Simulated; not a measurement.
# (Mo,Ru): MoRu₃

A 16-atom cell of (Mo,Ru) started in the body-centred cubic structure, site fractions Mo 0.250, Ru 0.750, short-range order 0.00 among the nearest mixed sites of the first mixed sublattice (0 is random, a negative value favours unlike neighbours), space group P1 at the end, its cell sheared by up to 4° against the end member's.

All values below come from PBE (plane waves to 420 eV, PAW). Spin–orbit coupling is left out; the runs are not spin-polarised. Its k-point mesh 5×6×5, Fermi–Dirac width 0.05 eV.

The volume per atom comes out as 14.26 Å³ and the Ru–Ru bonds (within 1.22 times the sum of covalent radii) is 2.719 Å on average, from 2.658 to 2.781 (53). The Mo–Ru bonds (within 1.22 times the sum of covalent radii) is 2.719 Å on average, from 2.623 to 2.797 (38), the Mo–Mo bonds (within 1.22 times the sum of covalent radii) comes out as 2.947 Å on average, from 2.736 to 3.752 (6; the longest is a second-neighbour distance just inside the cutoff, not a bond, and it raises the average) and the check of the structure type comes out as not passed: over a tenth of the atoms count other neighbours than the ideal type within 1.2 times their shortest bond (scaled by covalent radii), so no mixing enthalpy is given. The cell has left the body-centred cubic structure in the relaxation and is now close-packed, with about twelve nearest neighbours per atom, so the volume and bonds are not those of a body-centred cubic alloy.

```
CELL_PARAMETERS angstrom
      1.41032    -4.12670    -4.75749
      5.03660     1.36481     5.03488
     -4.75986    -4.12602     1.41080
ATOMIC_POSITIONS crystal
  Ru 0.88109 0.30905 0.88750
  Mo 0.92162 0.06119 0.42548
  Ru 0.42693 0.06465 0.92769
  Ru 0.51120 0.06136 0.51075
  Ru 0.75679 0.56135 0.76184
  Ru 0.80009 0.31079 0.30229
  Ru 0.30451 0.31343 0.79929
  Ru 0.38615 0.31079 0.38107
  Ru 0.63132 0.81211 0.63394
  Ru 0.68026 0.56213 0.17652
  Ru 0.01140 0.06060 0.01000
  Mo 0.17704 0.56956 0.68863
  Mo 0.26748 0.55833 0.24804
  Ru 0.55614 0.81488 0.05306
  Mo 0.05081 0.81592 0.55996
  Ru 0.13717 0.81383 0.13394
```
